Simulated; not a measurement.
A set of cells, compared by their work function (top / bottom face where they differ).

Cell A: a slab of Ru (hcp, P6₃/mmc) cut along (0001), 33 atoms, hexagonal cell of 5.44 Å (25.7 Å²), symmetry P3m1 within 0.02 Å, 16.8 Å thick under 16 Å of vacuum, in-plane vectors held at the crystal's; planes from bottom to top: Ru4 × 8 | Cl; added, foreign or displaced atoms, above the top plane: Cl bound to 3 Ru at 2.50 Å; spin state with PBE: run without spin, k-point mesh 8×8×1.
```xyz
33
Lattice="5.4436 0.0000 0.0000 2.7218 4.7143 0.0000 0.0000 0.0000 32.9292" Properties=species:S:1:pos:R:3 pbc="T T T"
Ru     5.4432     1.5717     8.1089
Ru     2.7222     1.5717     8.1089
Ru     6.8045     3.9286     8.1084
Ru     4.0827     3.9281     8.1089
Ru     0.0000     0.0000    10.1706
Ru     2.7218     0.0000    10.1706
Ru     1.3609     2.3571    10.1706
Ru     4.0827     2.3571    10.1723
Ru     5.4432     1.5717    12.3251
Ru     2.7222     1.5717    12.3251
Ru     6.8045     3.9286    12.3278
Ru     4.0827     3.9281    12.3251
Ru     0.0008     0.0005    14.4700
Ru     2.7210     0.0005    14.4700
Ru     1.3609     2.3562    14.4700
Ru     4.0827     2.3571    14.4749
Ru     5.4447     1.5708    16.6160
Ru     2.7207     1.5708    16.6160
Ru     6.8045     3.9286    16.6164
Ru     4.0827     3.9298    16.6160
Ru    -0.0042    -0.0024    18.7559
Ru     2.7260    -0.0024    18.7559
Ru     1.3609     2.3620    18.7559
Ru     4.0827     2.3571    18.7639
Ru     5.4379     1.5747    20.9143
Ru     2.7275     1.5747    20.9143
Ru     6.8045     3.9286    20.9432
Ru     4.0827     3.9219    20.9143
Ru     0.0199     0.0115    22.9815
Ru     2.7019     0.0115    22.9815
Ru     1.3609     2.3342    22.9815
Ru     4.0827     2.3571    22.9549
Cl     1.3609     0.7857    24.9436
```

Cell B: a slab of Ru (hcp, P6₃/mmc) cut along (0001), 25 atoms, hexagonal cell of 4.71 Å (19.2 Å²), symmetry P31m within 0.02 Å, 16.8 Å thick under 16 Å of vacuum, in-plane vectors held at the crystal's; planes from bottom to top: Ru3 × 8 | Cl; added, foreign or displaced atoms, above the top plane: Cl bound to 3 Ru at 2.50 Å; spin state with PBE: run without spin, k-point mesh 11×11×1.
```
CELL_PARAMETERS angstrom
      4.71429     0.00000     0.00000
      2.35714     4.08269     0.00000
      0.00000     0.00000    32.92922
ATOMIC_POSITIONS crystal
  Ru 0.66661 0.33333 0.24598
  Ru 0.00000 0.00002 0.30863
  Ru 0.66665 0.33333 0.37404
  Ru 0.00000 0.00022 0.43951
  Ru 0.66685 0.33333 0.50455
  Ru 0.00000 0.99958 0.56997
  Ru 0.66600 0.33333 0.63557
  Ru 0.00000 0.00400 0.69799
  Ru 0.00000 0.66672 0.24598
  Ru 0.33331 0.33333 0.30863
  Ru 0.00000 0.66668 0.37404
  Ru 0.33312 0.33333 0.43951
  Ru 0.00000 0.66648 0.50455
  Ru 0.33375 0.33333 0.56997
  Ru 0.00000 0.66734 0.63557
  Ru 0.32933 0.33333 0.69799
  Ru 0.33339 0.99994 0.24598
  Ru 0.66669 0.66665 0.30863
  Ru 0.33335 0.99999 0.37404
  Ru 0.66688 0.66645 0.43951
  Ru 0.33315 0.00019 0.50455
  Ru 0.66625 0.66708 0.56997
  Ru 0.33400 0.99933 0.63557
  Ru 0.67067 0.66266 0.69799
  Cl 0.00000 0.33333 0.75730
```

Computed with an electronic-structure code (plane waves, PAW), its PAW set soft_1, cutoff 420 eV, 500 eV for r2SCAN. The structures are at rest with PBE, within the held lattices; other levels are single points on them. Neutral cells; Fermi-Dirac smearing of at most 0.10 eV in the solids, energies taken to zero width. The lattices are those relaxed with PBE, so at other levels the solids can be strained, which adds to the spread. Larger cells are relaxed from a start prepared with the learned potential CHGNet, on a coarser mesh till forces fall under 0.03 eV/Å, which some starts already meet. The structures are the rest points that the relaxations reached, not proven lowest. The d electrons get no Hubbard U. Values are for these cell sizes. The runs are scalar-relativistic, without spin-orbit coupling. A dispersion term ran beside these levels; it doesn't touch the electrons. Vacuum level less Fermi level; the slabs are metallic.

**Question.** Give the work function (top / bottom face where they differ) (eV) at the level r2SCAN, cell by cell.

**Answer.** 
```json
[
 {"cell": "A", "r2SCAN": "4.94 / 4.98"},
 {"cell": "B", "r2SCAN": "4.99"}
]
```

With r2SCAN the top face's value differs by no more than 0.05 eV between the cells.

**Question.** And at the other levels?

**Answer.** 
```
cell          PBE
----  -----------
A     4.85 / 4.98
B     4.86 / 4.99
```

With PBE the top face's value differs by no more than 0.01 eV between the cells.

The program is a quantum-chemistry and plane-wave code.
